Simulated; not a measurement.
**HfO2: pressure 50 GPa**

Consider HfO$_{2}$ (space group P4_2/nmc, No. 137; a = 3.5675 Å, c = 5.1667 Å).

The change: cell and atoms relaxed at a pressure of 50 GPa.

All numbers come from PBEsol, scalar-relativistic without spin-orbit coupling, earlier PAW set. Γ-centred 9×9×7 mesh, Fermi–Dirac width 0.05 eV.

* **Volume per atom**: 9.29 Å³ (base 10.96 Å³)
* **Density**: 12.54 g/cm³ (base 10.63 g/cm³)
* **c/a ratio**: 1.414 (base 1.448)
* **Shortest interatomic distance**: 2.078 Å (base 2.062 Å)
* **Enthalpy H = E + PV relative to the base's energy**: +3.12 eV/atom
* **Band gap**: 4.00 eV (base 4.57 eV)
* **Gap character**: M → Γ, with the direct gap at Γ equal to within 0.01 eV (base indirect, A → Γ)
* **Width of the top valence band**: 2.02 eV (base 1.02 eV)
* **Electron mass**: 0.96 mₑ along c, 0.65 mₑ across (at Γ) (base 0.94 mₑ along c, 0.79 mₑ across (at Γ))

Final structure:

```xyz
6
Lattice="3.4037 0.0000 0.0000 0.0000 3.4037 0.0000 0.0000 0.0000 4.8137" Properties=species:S:1:pos:R:3 pbc="T T T"
Hf     0.0000     0.0000     0.0000
Hf     1.7018     1.7018     2.4069
O      0.0000     1.7018     1.1917
O      0.0000     1.7018     3.5986
O      1.7018     0.0000     1.2152
O      1.7018     0.0000     3.6220
```

With Hf present, leaving out spin-orbit coupling can change the band edges. Load acts through the strain it causes; cell and atoms are relaxed under it. Masses are band curvatures over ±0.01 Å⁻¹ around the edge. Stability against distortions was not tested. No other phases were tried under pressure. The compressed cell is almost cubic fluorite: c/a is close to √2 and the oxygen atoms sit almost midway between the Hf layers. This is not the structure that HfO2 has at room temperature and ambient pressure.
